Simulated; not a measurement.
The (115) surface of silicon, 2 pairs of surface atoms bonded, H on 5 of 6 dangling bonds, none on a paired Si at depth 1.1 Å (bottom of the slab: built like the top, H on every dangling bond, free)

Level of theory: PBE (plane waves to 420 eV, PAW).

Set-up: 59 atoms, 15.2 Å thick at the start with caps and adatoms; mesh 4x3x1; 0.025 eV smearing; dipole correction on; 8 atoms held, the rest relaxed; no symmetry held; spin-polarised, ending with about 1.0 μB a cell; orders that need a larger cell were not tried, no spin-orbit, no U. In PBE it lies 0.01 eV a 1x1 cell over the lowest computed structure of the same composition (2 pairs of surface atoms bonded, H on 5 of 6 dangling bonds, none on a one-bond Si at depth 0.8 Å).

* **gap of the slab on its k-mesh**: 0.59 eV
* **highest filled level below the top vacuum level**: 4.80 eV
* **energy released by relaxation**: 1.88 eV
* **magnetic moment of the cell**: 1.00 μB
* **cost**: about 50 core-minutes (a rough figure)
